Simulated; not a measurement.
(BeTe)11/(CdS)4 zinc blende (111) superlattice on CdS (CdS held in this type, which need not be the stable form)

A (111) superlattice of 11 double layers of BeTe and 4 of CdS (both in the zinc blende type), in-plane lattice that of CdS; the cell holds Be11Te11Cd4S4 (CdS held in this type, which need not be the stable form). Offsets are the edge of CdS less that of BeTe. The two interfaces are unlike (Te–Cd bonds at one, S–Be bonds at the other) and the layers carry fields, so the offset right at either interface can differ from the single value given.

Values marked by level come from PBE (plane waves to 420 eV, PAW); HSE06 (plane waves to 420 eV, PAW). Geometries and values that name no level are of the first. No spin–orbit coupling; with elements this heavy it can move edges by tenths of an eV. Its k-point mesh 9×9×1, Fermi–Dirac width 0.01 eV. HSE06 ran on meshes of its own (6×6×2); its edges and gaps are taken over the mesh and over extra points off it, mostly where PBE has its edges.

| Quantity | Result |
|---|---|
| period | 49.23 Å |
| in-plane lattice vector | 4.191 Å |
| strain of bulk BeTe held on this lattice, in plane and along the normal | +4.64 %, then -1.67 % |
| PBE gap of the superlattice over the mesh and listed points off it | 0.26 eV |
| slope of the mean potential energy in BeTe | +0.3 MV/cm × e |
| slope of the mean potential energy in CdS | +2.9 MV/cm × e |
| valence offset, CdS less BeTe (PBE) | -0.89 eV |
| conduction offset, CdS less BeTe (PBE) | -1.74 eV |
| alignment (PBE) | type II (staggered) |
| valence offset, CdS less BeTe (HSE06 edges on the PBE line-up) | -1.08 eV |
| conduction offset, CdS less BeTe (HSE06 edges on the PBE line-up) | -1.60 eV |
| alignment (HSE06 edges on the PBE line-up) | type II (staggered) |

```
CELL_PARAMETERS angstrom
      4.19080     0.00000     0.00000
     -2.09540     3.62934     0.00000
      0.00000     0.00000    49.22990
ATOMIC_POSITIONS crystal
  Be 0.00000 0.00000 0.99723
  Te 0.00000 0.00000 0.04659
  Be 0.33333 0.66667 0.06196
  Te 0.33333 0.66667 0.11175
  Be 0.66667 0.33333 0.12729
  Te 0.66667 0.33333 0.17705
  Be 0.00000 0.00000 0.19259
  Te 0.00000 0.00000 0.24236
  Be 0.33333 0.66667 0.25790
  Te 0.33333 0.66667 0.30766
  Be 0.66667 0.33333 0.32320
  Te 0.66667 0.33333 0.37297
  Be 0.00000 0.00000 0.38851
  Te 0.00000 0.00000 0.43827
  Be 0.33333 0.66667 0.45381
  Te 0.33333 0.66667 0.50357
  Be 0.66667 0.33333 0.51911
  Te 0.66667 0.33333 0.56888
  Be 0.00000 0.00000 0.58442
  Te 0.00000 0.00000 0.63422
  Be 0.33333 0.66667 0.64959
  Te 0.33333 0.66667 0.69906
  Cd 0.66667 0.33333 0.72607
  S  0.66667 0.33333 0.77746
  Cd 0.00000 0.00000 0.79513
  S  0.00000 0.00000 0.84703
  Cd 0.33333 0.66667 0.86470
  S  0.33333 0.66667 0.91660
  Cd 0.66667 0.33333 0.93437
  S  0.66667 0.33333 0.98658
```
